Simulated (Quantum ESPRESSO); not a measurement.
## A series of runs on MgSi (P-1, 12 atoms in the cell)

```xyz
12
Lattice="4.3852 0.0000 0.0000 1.9919 5.9897 0.0000 0.2683 2.1991 8.6787" Properties=species:S:1:pos:R:3 pbc="T T T"
Mg     2.1716     4.3008     0.0618
Mg     4.4739     3.8879     8.6169
Mg     2.3103     4.5314     5.7946
Mg     4.3351     3.6573     2.8841
Mg     2.1555     6.2811     2.8741
Mg     4.4900     1.9076     5.8046
Si     4.3871     5.8048     1.1551
Si     2.2583     2.3839     7.5237
Si     4.3950     5.8939     4.5786
Si     2.2505     2.2949     4.1001
Si     4.6309     6.0474     6.9621
Si     2.0145     2.1413     1.7167
```

Base run A: PBEsol, GBRV 1.5 ultrasoft (PBESOL) pseudopotentials in Quantum ESPRESSO 7.5, self-consistent single point.

Its settings: ecutwfc = 40 Ry; ecutrho = 200 Ry; occupations = smearing; smearing = marzari-vanderbilt; degauss = 0.0073499 Ry; potentials = {Mg: mg_pbesol_v1.4.uspp.F.UPF, Si: si_pbesol_v1.uspp.F.UPF}; K_POINTS = automatic 4 3 2 0 0 0; conv_thr = 1e-09 Ry; mixing_beta = 0.5.

The starting cell comes from a database of computed structures (which also holds hypothetical and non-ambient phases and stackings), without a prior relaxation at this level. Without a gap this mesh is coarse (it stands for a supercell whose shortest vector is 18 Å).

ΔF is the free energy per atom less that of run A. 

```
run         degauss  ΔF (meV/atom)  pressure (GPa)  largest force (eV/Å)  TS (meV/atom)
---  --------------  -------------  --------------  --------------------  -------------
A      0.0073499 Ry           0.00           -1.52                 0.227            0.1
B    0.000146997 Ry           0.25           -1.52                 0.226            0.0
C    0.000734986 Ry            2.0           -1.50                 0.225            0.0
D      0.0018375 Ry           0.27           -1.52                 0.226            0.0
E      0.0036749 Ry           0.18           -1.52                 0.225            0.3
F       0.011025 Ry           0.22           -1.52                 0.228           -1.4
G         0.0147 Ry           0.74           -1.52                 0.234           -2.0
H        0.02205 Ry           1.41           -1.50                 0.228           -1.3
I       0.036749 Ry            2.1           -1.45                 0.233           -2.0
J       0.058799 Ry            4.6           -1.46                 0.238          -10.9
```

Run G against A: The free energy stays essentially unchanged (within 1 meV/atom), the pressure stays at -1.52 GPa and the largest force goes from 0.227 to 0.234 eV/Å.

Run J against A: The free energy rises by 4.6 meV/atom, the pressure stays near -1.46 GPa while the xx stress (positive for compression) goes from -0.07 to -0.96 GPa and the largest force goes from 0.227 to 0.238 eV/Å.

Run C against A: The free energy goes up by 2.0 meV/atom, the pressure stays near -1.50 GPa while the xx stress (positive for compression) goes from -0.07 to 0.36 GPa and the largest force moves little (0.227 to 0.225 eV/Å). This is no trend with the smearing width: runs B (narrower) and D (wider) both lie within 0.3 meV/atom of A. Run C is an outlier, and its shift should be taken as a numerical artefact; with so narrow a smearing on a coarse mesh, the occupations near the Fermi level can settle differently.
